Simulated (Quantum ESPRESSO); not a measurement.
Output of a Quantum ESPRESSO run (abridged):

```
     G-vector sticks info
     --------------------
     sticks:   dense  smooth     PW     G-vecs:    dense   smooth      PW
     Sum        1305    1305    377                35273    35273    5575

     bravais-lattice index     =            1
     lattice parameter (alat)  =       6.9295  a.u.
     unit-cell volume          =     332.7423 (a.u.)^3
     number of atoms/cell      =            2
     number of atomic types    =            2
     number of electrons       =        21.00
     number of Kohn-Sham states=           15
     kinetic-energy cutoff     =      85.0000  Ry
     charge density cutoff     =     340.0000  Ry
     scf convergence threshold =      1.0E-11
     mixing beta               =       0.4000
     number of iterations used =            8  plain     mixing
     Exchange-correlation= SLA  PW   NOGX NOGC
                           (   1   4   0   0   0   0   0)

     crystal axes: (cart. coord. in units of alat)
               a(1) = (   1.000000   0.000000   0.000000 )
               a(2) = (   0.000000   1.000000   0.000000 )
               a(3) = (   0.000000   0.000000   1.000000 )

     reciprocal axes: (cart. coord. in units 2 pi/alat)
               b(1) = (  1.000000  0.000000  0.000000 )
               b(2) = (  0.000000  1.000000  0.000000 )
               b(3) = (  0.000000  0.000000  1.000000 )

     ./Mg.upf
     Pseudo is Norm-conserving, Zval = 10.0
     Using radial grid of 1510 points,  4 beta functions with:

     ./Sc.upf
     Pseudo is Norm-conserving + core correction, Zval = 11.0
     Using radial grid of 1622 points,  6 beta functions with:

     atomic species   valence    mass     pseudopotential
     Mg               10.00    24.30500     Mg( 1.00)
     Sc               11.00    44.95590     Sc( 1.00)

     48 Sym. Ops., with inversion, found

   Cartesian axes

     site n.     atom                  positions (alat units)
         1        Mg     tau(   1) = (   0.0000000   0.0000000   0.0000000  )
         2        Sc     tau(   2) = (   0.5000000   0.5000000   0.5000000  )

     number of k points=    84  Fermi-Dirac smearing, width (Ry)=  0.0073
                       cart. coord. in units 2pi/alat
        k(    1) = (   0.0000000   0.0000000   0.0000000), wk =   0.0011574
        k(    2) = (   0.0000000   0.0000000   0.0833333), wk =   0.0069444
        k(    3) = (   0.0000000   0.0000000   0.1666667), wk =   0.0069444
   [... 81 lines left out ...]

     Dense  grid:    35273 G-vectors     FFT dimensions: (  45,  45,  45)

     Initial potential from superposition of free atoms

     starting charge      20.9970, renormalised to      21.0000

     Self-consistent Calculation

     iteration #  1     ecut=    85.00 Ry     beta= 0.40
     Davidson diagonalization with overlap
     ethr =  1.00E-02,  avg # of iterations =  3.9

     Threshold (ethr) on eigenvalues was too large:
     Diagonalizing with lowered threshold

     Davidson diagonalization with overlap
     ethr =  4.66E-05,  avg # of iterations =  4.3

     total energy              =    -215.28449227 Ry
     estimated scf accuracy    <       0.01270849 Ry

     iteration #  2     ecut=    85.00 Ry     beta= 0.40
     Davidson diagonalization with overlap
     ethr =  6.05E-05,  avg # of iterations =  2.5

     total energy              =    -215.28548819 Ry
     estimated scf accuracy    <       0.00233873 Ry

     iteration #  3     ecut=    85.00 Ry     beta= 0.40
     Davidson diagonalization with overlap
     ethr =  1.11E-05,  avg # of iterations =  2.0

     total energy              =    -215.28549984 Ry
     estimated scf accuracy    <       0.00061330 Ry

   [... 7 blocks of this kind left out ...]

     iteration # 11     ecut=    85.00 Ry     beta= 0.40
     Davidson diagonalization with overlap
     ethr =  1.00E-13,  avg # of iterations =  2.4

     total energy              =    -215.28552879 Ry
     estimated scf accuracy    <          2.0E-11 Ry

     iteration # 12     ecut=    85.00 Ry     beta= 0.40
     Davidson diagonalization with overlap
     ethr =  1.00E-13,  avg # of iterations =  2.5

     End of self-consistent calculation

          k = 0.0000 0.0000 0.0000 (  4385 PWs)   bands (ev):

   -67.7503 -42.6594 -35.1911 -35.1911 -35.1911 -21.5141 -21.5141 -21.5141
     0.9987   6.6862   6.6862   8.9467   8.9467   8.9467  11.6572

          k = 0.0000 0.0000 0.0833 (  4409 PWs)   bands (ev):

   -67.7503 -42.6591 -35.1913 -35.1911 -35.1911 -21.5188 -21.5138 -21.5138
     1.0832   6.6590   6.7175   8.8459   8.8459   8.9545  11.2051

   [... 82 blocks of this kind left out ...]

     the Fermi energy is     6.7842 ev

!    total energy              =    -215.28552879 Ry
     estimated scf accuracy    <          1.7E-13 Ry
     smearing contrib. (-TS)   =      -0.00606200 Ry
     internal energy E=F+TS    =    -215.27946679 Ry

     The total energy is F=E-TS. E is the sum of the following terms:
     one-electron contribution =    -133.10454822 Ry
     hartree contribution      =      65.07349960 Ry
     xc contribution           =     -31.29961553 Ry
     ewald contribution        =    -115.94880264 Ry

     convergence has been achieved in  12 iterations

     Forces acting on atoms (cartesian axes, Ry/au):

     atom    1 type  1   force =     0.00000000    0.00000000    0.00000000
     atom    2 type  2   force =     0.00000000    0.00000000    0.00000000

     Total force =     0.000000     Total SCF correction =     0.000000

          total   stress  (Ry/bohr**3)                   (kbar)     P=      -55.49
  -0.00037722   0.00000000   0.00000000          -55.49        0.00        0.00
   0.00000000  -0.00037722   0.00000000            0.00      -55.49        0.00
   0.00000000   0.00000000  -0.00037722            0.00        0.00      -55.49

   JOB DONE.
```

What input produced this log?

Other spellings and defaults could give the same log, and not every line can be read from it. The input that was run (DFT, LDA (PW92), plane waves, PseudoDojo standard norm-conserving (LDA) pseudopotentials):

```fortran
&control
    calculation = 'scf'
    prefix = 'mgsc'
    outdir = './work'
    pseudo_dir = './'
    tprnfor = .true.
    tstress = .true.
/
&system
    ibrav = 1
    celldm(1) = 6.92951232
    nat = 2
    ntyp = 2
    ecutwfc = 85
    occupations = 'smearing'
    smearing = 'fd'
    degauss = 0.0073499
/
&electrons
    conv_thr = 1.0e-11
    mixing_beta = 0.4
/
ATOMIC_SPECIES
Mg    24.3050  Mg.upf
Sc    44.9559  Sc.upf
ATOMIC_POSITIONS crystal
Mg    0.00000000    0.00000000    0.00000000
Sc    0.50000000    0.50000000    0.50000000
K_POINTS automatic
12 12 12  0 0 0
```

The starting cell comes from a database of computed structures (which also holds hypothetical and non-ambient phases and stackings), without a prior relaxation at this level. Its lattice was rescaled by a random factor within 2.5 % of one. With a pressure of about -6 GPa the cell is away from its equilibrium volume at this level.
